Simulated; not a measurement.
Adsorption energy and surface dipole of O on the 1x1 (101) (indexed on the two-atom tetragonal cell) surface of TiAl (cut with top plane Al + Ti), one in a 1x1 cell, started at the site 'hollow Al-Ti-Ti over Al at depth 2.4 Å', worked from the runs' numbers; total energies count from the potentials' own zero.

All values below come from PBE (plane waves to 420 eV, PAW).

Slab: 9 atoms, 7.1 Å thick at the start under the adsorbate (thin: gaps and levels are the slab's own); k 10x6x1, smearing 0.1 eV, dipole-corrected; 4 atoms held, the rest relaxed; symmetry of the start imposed; no spin, no spin-orbit, no U, no dispersion correction. At the end it is bonded to Al + Ti. In PBE this state lies 0.08 eV over the lowest of the starts that converged ('hollow Al-Ti-Ti over Al at depth 4.7 Å').

```csv
quantity,value
slab with the adsorbate,-12718.728 eV
"clean slab, same cell and mesh",-12148.936 eV
"reference, ½ O2(g)",-564.968 eV
area of the cell,13.99 Å²
change of the step from the bottom to the top vacuum level,0.388 eV
```

**Question.** What is the adsorption energy against this reference?

**Answer.** E(slab + adsorbate) − E(slab) − E(reference) = -4.82 eV, so in this state the adsorbate is more stable than in the reference, at a coverage of 7.15 a nm².

**Question.** What dipole does adsorption add to the slab along the outward normal (Helmholtz relation, ε₀ = 0.005526 e/(V·Å))?

**Answer.** p = −ε₀·A·ΔV = -0.030 e·Å = -0.14 D; its negative end points to the vacuum, which raises the vacuum level.
